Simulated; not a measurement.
**Point defect C vacancy + B on the C site (V_C+B_C) in diamond**

These are PBE, PAW (plane waves to 420 eV) values and carry that method's errors. Cell: 64 sites, 2×2×2 repeats of a cell of 8 atoms; final energies on a 2×2×2 shifted mesh. Sites at the start: the C site; C 1.55 Å away. Energies of charged states are corrected for periodic images (point charge plus alignment at distant sites). Dielectric constants: PBE linear response of the host. Host gap at this level: 4.13 eV. These values are not converged in cell size to better than tenths of an eV. The semilocal functional narrows the gap, so deep levels can fall outside it. Spin–orbit coupling is left out. Each state is the lowest found from its start.

Formation energies E_f are given with the Fermi level at the valence-band maximum. Chemical conditions: impurity bounded by its compound with the host (Δμ(C) = 0.14 eV, Δμ(B) = -0.16 eV, bounded by B4C (Cm); only phases computed here count, gases as isolated molecules at 0 K). Reference phases: B: alpha boron, C: graphite.

The name describes the start; the neighbours show where the atoms ended.

Charges with a result: +1, 0, −1. Others weren't obtained, and one of them could lie lower, also by skipping a charge.

| charge | moment (μB) | point group | largest move off a lattice site (Å) | neighbours of the last B atom of the defect at the end (Å) | image correction with alignment (eV) | E_f, impurity bounded by its compound with the host (eV) | above the lowest spin state (eV) |
|---|---|---|---|---|---|---|---|
| +1† | not spin-polarised | – | 0.13 | C 1.55, C 1.55, C 1.55 | -0.07 | – | 0.00 |
| +1† | 0.0 | – | 0.13 | C 1.55, C 1.55, C 1.55 | -0.07 | – | 0.00 |
| 0 | 1.0 | C3v | 0.11 | C 1.56, C 1.56, C 1.56 | 0.00 | 5.33 | 0.00 |
| 0† | fractional | – | 0.11 | C 1.56, C 1.56, C 1.56 | 0.00 | 5.33 | 0.01 |
| −1 | 2.0 | C3v | 0.10 | C 1.57, C 1.57, C 1.57 | 0.73 | 6.92 | 0.00 |
| −1† | not spin-polarised | – | 0.10 | C 1.57, C 1.57, C 1.57 | 0.75 | – | 0.27 |

† Not settled in this cell, so no level is given: charge +1: a large or scattered potential alignment.

Point groups are those of the whole cell at tolerances of 0.03 and 0.1 Å ("near" where only the looser one holds); none is given for unsettled states.

Starting moments that weren't kept: charge +1 began with 2 μB and ended with 0.0; charge 0 began with 3 μB and ended with 1.0.

Transition levels above the valence-band maximum: ε(0/−1) = 1.59 eV. With a charge missing or unsettled, these needn't be thermodynamic levels.

Flagged in the runs: a doubtful potential alignment.

All states together cost around 40 core-minutes (rough).
